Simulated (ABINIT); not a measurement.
Worked example: relaxation of the atoms of CsI (P4mm, 2 atoms in the cell) in ABINIT.

Level of theory: PBEsol, norm-conserving pseudopotentials (PseudoDojo nc-sr-04 PBEsol standard) (plane waves; ABINIT 10.0.3).

Input:

```
# CsI, PseudoDojo nc-sr-04 PBEsol standard
pp_dirpath "./"
pseudos "Cs.upf, I.upf"
acell 8.6101402444 8.6101402444 8.6101402444
rprim
         1.0000000000    0.0000000000    0.0000000000
         0.0000000000    1.0000000000    0.0000000000
         0.0000000000    0.0000000000    1.0000000000
natom 2
ntypat 2
znucl 55 53
typat 1 2
xred
         0.0000000000    0.0000000000    0.0329220000
         0.5000000000    0.5000000000    0.5000000000
ecut 35 Ha
occopt 3
tsmear 0.00036749
nband 13
kptopt 1
ngkpt 3 3 3
nshiftk 1
shiftk 0 0 0
nstep 60
tolvrs 1.0e-12
ionmov 3
ntime 40
tolmxf 0.000972
prtwf 0
prtden 0
enunit 2
```

Log, with long lists cut:

```
--- !BeginCycle
solver: {iscf: 7, nstep: 60, nline: 4, wfoptalg: 0, }
tolerances: {tolvrs: 1.00E-12, }
...

     iter   Etot(hartree)      deltaE(h)  residm     vres2
 ETOT  1  -36.421572721352    -3.642E+01 1.403E-02 8.038E+01
 ETOT  2  -36.435270507189    -1.370E-02 1.034E-03 2.917E+00
 ETOT  3  -36.435406161545    -1.357E-04 2.424E-04 3.298E-01
 ETOT  4  -36.435421094036    -1.493E-05 1.621E-04 1.047E-02
 ETOT  5  -36.435421742102    -6.481E-07 2.960E-05 2.681E-04
   [... 4 lines left out ...]
 ETOT 10  -36.435421791373    -8.789E-12 6.145E-06 1.073E-09
 ETOT 11  -36.435421791372     1.499E-12 4.563E-06 5.213E-11
 ETOT 12  -36.435421791372    -3.695E-13 4.952E-06 1.022E-11
 ETOT 13  -36.435421791372     3.411E-13 4.273E-06 4.675E-13
 At SCF step   13       vres2   =  4.68E-13 < tolvrs=  1.00E-12 =>converged.

 Cartesian components of stress tensor (hartree/bohr^3)
  sigma(1 1)=  7.49057097E-06  sigma(3 2)=  0.00000000E+00
  sigma(2 2)=  7.49057097E-06  sigma(3 1)=  0.00000000E+00
  sigma(3 3)=  8.40911152E-06  sigma(2 1)=  0.00000000E+00

---OUTPUT-----------------------------------------------------------------------

 Cartesian coordinates (xcart) [bohr]
  0.00000000000000E+00  0.00000000000000E+00  2.83463037126137E-01
  4.30507012220000E+00  4.30507012220000E+00  4.30507012220000E+00
 Reduced coordinates (xred)
  0.00000000000000E+00  0.00000000000000E+00  3.29220000000000E-02
  5.00000000000000E-01  5.00000000000000E-01  5.00000000000000E-01
 Cartesian forces (fcart) [Ha/bohr]; max,rms= 1.84735E-03 1.06657E-03 (free atoms)
   [... lines left out ...]
 At Broyd/MD step   3, gradients are converged :
 Fermi (or HOMO) energy (hartree) =   0.08394   Average Vxc (hartree)=  -0.29495
 Fermi (or HOMO) energy (eV) =   2.28416   Average Vxc (eV)=  -8.02598
total_energy        : -3.64356743116320E+01
   [... lines left out ...]
...

     1        0.000000000000      0.000000000000     -0.013557096975
     2        0.000000000000      0.000000000000      0.013557096975

-Cartesian components of stress tensor (GPa)         [Pressure= -3.0045E-01 GPa]
- sigma(1 1)=  3.00181042E-01  sigma(3 2)=  0.00000000E+00
- sigma(2 2)=  3.00181042E-01  sigma(3 1)=  0.00000000E+00
- sigma(3 3)=  3.00995165E-01  sigma(2 1)=  0.00000000E+00

 Calculation completed.
```

The run converged. 

Summary of the result:
```
Item                                                   Value
------------------------------------------------  ----------
Free energy E − TS                                -991.47 eV
Top of the valence band (on the code's own zero)     1.31 eV
Gap on the k-point mesh                              3.81 eV
Pressure                                           -0.30 GPa
Largest force (vector length)                     0.017 eV/Å
Relaxation steps                                           3
```

The starting cell has typed, rounded lattice constants, without a prior relaxation at this level. Its lattice was rescaled by up to half a per cent. For this run, on top of that: one atom moved by 0.15 angstrom. Spin-orbit coupling is off. The relaxation keeps the symmetry of its start, so its end need not be a minimum.

Cost on one core of a shared machine: roughly 40 s.
